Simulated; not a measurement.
MgO under load (space group R-3m), PBEsol, rigid bands. Condition of this run: uniaxial stress along [111] of -2 GPa (compression positive) (the target of the relaxation). Band gap 4.56 eV, N_c = 4.84e18 cm⁻³ and N_v = 2.10e20 cm⁻³ at 300 K, conductivity masses of 0.350 mₑ (electrons) and 2.19 mₑ (holes). Take k_BT = 0.02585 eV.

Q: Find the intrinsic carrier density and the intrinsic Fermi level.

A: n_i = √(N_c N_v) exp(−E_g/2k_BT) = 3.19e19 × exp(−88.19) = 1.6e-19 cm⁻³. The level lies (k_BT/2) ln(N_v/N_c) = 49 meV from mid-gap (positive towards the conduction band). Each 0.1 eV added to the gap lowers n_i by a factor of 6.9.

Q: What thermal injection velocity √(2k_BT/πm) limits a ballistic channel?

A: 9.09e6 cm/s for electrons and 3.64e6 cm/s for holes, a ratio of √(m_h/m_e) = 2.50, for dilute carriers.

Q: A film of it is 3 nm thick. Estimate the confinement energies in an infinite well.

A: ħ²π²/(2m t²) = 0.376 eV·nm²/(m/mₑ × t²) gives 119 meV for electrons and 19.1 meV for holes, so the gap would widen to about 4.70 eV. Finite barriers and nonparabolic bands lower this, and with several valleys or bands the heaviest mass along the normal sets the lowest level, not this average.

Rigid bands with the computed gap; masses take one relaxation time for all states. Spin-orbit coupling is left out.
